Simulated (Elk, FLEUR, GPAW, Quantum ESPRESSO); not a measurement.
# Code comparison for GdSi2Ru2 (I4/mmm, 5 atoms in the cell)

Self-consistent single point.

```yaml
crystal:
  lattice:
    - [-2.08079, 2.08079, 4.78677]
    - [2.08079, -2.08079, 4.78677]
    - [2.08079, 2.08079, -4.78677]
  atoms:
    - { symbol: Gd, position: [0.00000, 0.00000, 0.00000], spin: 7.0 }
    - { symbol: Si, position: [0.36650, 0.36650, 0.00000] }
    - { symbol: Si, position: [0.63350, 0.63350, 0.00000] }
    - { symbol: Ru, position: [0.25000, 0.75000, 0.50000] }
    - { symbol: Ru, position: [0.75000, 0.25000, 0.50000] }
```
(The spins are starting values, not results.)

All programs got the same cell, k-point mesh and kind of occupations, and the same starting moments (in GPAW's words: spinpol = true; kpts = 5 5 5; mesh shift (steps) = 0 0 0; occupations.name = methfessel-paxton; occupations.width = 0.272 eV; occupations.order = 0); potentials, basis and cutoffs are each program's usual ones.

| code | model | size of the net moment (μB/atom) | cutoff |
|---|---|---|---|
| GPAW | LDA (Perdew-Wang 92), GPAW PAW datasets LDA (gpaw-data 1.0.1) | 1.42 | 800 eV |
| FLEUR | LDA (Vosko-Wilk-Nusair), all-electron FLAPW (FLEUR), scalar-relativistic valence | 1.42 | Kmax 4 1/bohr |
| Quantum ESPRESSO | LDA (PZ), SSSP 1.1.2 efficiency (PBE) pseudopotentials | 1.42 | 60 Ry |
| Elk | LDA (PW92), all-electron FP-LAPW, Elk's shipped species files, LAPW+lo basis | 1.42 | rgkmax 7.5 |

The spread over the programs that give each value: size of the net moment within about 0.01 μB/atom.

The starting cell comes from a database of computed structures (which also holds hypothetical and non-ambient phases and stackings), without a prior relaxation at this level. Its lattice was rescaled by a random factor within 2.5 % of one. On GPAW's run: Spin-orbit coupling is off. With one magnetic atom in the cell only a parallel order is possible. With U or open f shells several self-consistent states can exist. The f electrons are in the valence without U or exact exchange, which can misplace them near the Fermi level. Spin-orbit terms, which matter for f shells, are left out. In the base run, with a pressure of about -5 GPa the cell is away from its equilibrium volume at this level.

Problem. The net moments agree to the digits shown. What could still make the programs differ in other values, and what cannot be compared?

Solution. Differences of this kind can come from the potentials, where these differ, and from what each basis and cutoff leave unconverged. The valence holds different numbers of electrons (GPAW 58, FLEUR 54, Quantum ESPRESSO 58). The zero of total energies and Fermi levels follows the potentials and each program's conventions, so they are not compared here. FLEUR and Elk treat all electrons, but the usual bases taken here (sphere radii, linearisation, local orbitals, empty states) were not tested for convergence, so the values are no reference for the others. The same LDA comes in different parametrisations, which differ slightly. Site moments depend on each program's spheres or projections; the total moment of the cell does not.

Left out of this page: unnamed code (with a known weakness of the program).

Keys are those of the unnamed code.
